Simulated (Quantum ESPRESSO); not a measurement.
# A short convergence ladder for MgSe (Fm-3m, 2 atoms in the cell)

```xyz
2
Lattice="0.0000 2.7437 2.7437 2.7437 0.0000 2.7437 2.7437 2.7437 0.0000" Properties=species:S:1:pos:R:3 pbc="T T T"
Mg     0.0000     0.0000     0.0000
Se     2.7437     2.7437     2.7437
```

Base method: LDA (PZ), GBRV 1.5 ultrasoft (LDA) pseudopotentials (plane waves; Quantum ESPRESSO 7.5).

Base settings: ecutwfc = 40 Ry; ecutrho = 200 Ry; occupations = smearing; smearing = fermi-dirac; degauss = 0.00147 Ry; potentials = {Mg: mg_lda_v1.4.uspp.F.UPF, Se: se_lda_v1.uspp.F.UPF}; K_POINTS = automatic 8 8 8 0 0 0; conv_thr = 1e-10 Ry.

The count of work is k-points × plane waves × bands × iterations; it is no time. Core times come from one kind of shared machine, to one figure; runs under 30 s give none.

**The size of the supercell around a displaced atom**

On MgSe (Fm-3m, 4 atoms in the cell), and larger cells.

Steps: 2 x 1 x 1 supercell, one Mg atom moved by 0.02 angstrom along z; 2 x 2 x 1 supercell, one Mg atom moved by 0.02 angstrom along z; and so on, with the mesh thinned in proportion.

Only quantities that move along the ladder and can be compared are tabulated.

| atoms | largest change of a force by the displacement (eV/Å) | count of work / last | core time / last (rough) |
|---|---|---|---|
| 4 | 0.0729 | 0.36 | 0.3 |
| 8 | 0.0705 | 0.63 | 0.5 |
| 16 | 0.0699 | 1.0 | 1 |

Smallest size that holds the largest change of a force by the displacement within 0.002 eV/Å of the last step, with all finer ones: 8; the step before is off by 0.0030 eV/Å.

On the base run: the starting cell has typed, rounded lattice constants, without a prior relaxation at this level. Its lattice was rescaled by up to half a per cent. In the base run, with a pressure of about -3 GPa the cell is away from its equilibrium volume at this level.

Geometry of the run shown, against that cell: 2 x 2 x 2 supercell, one Mg atom moved by 0.02 angstrom along z.
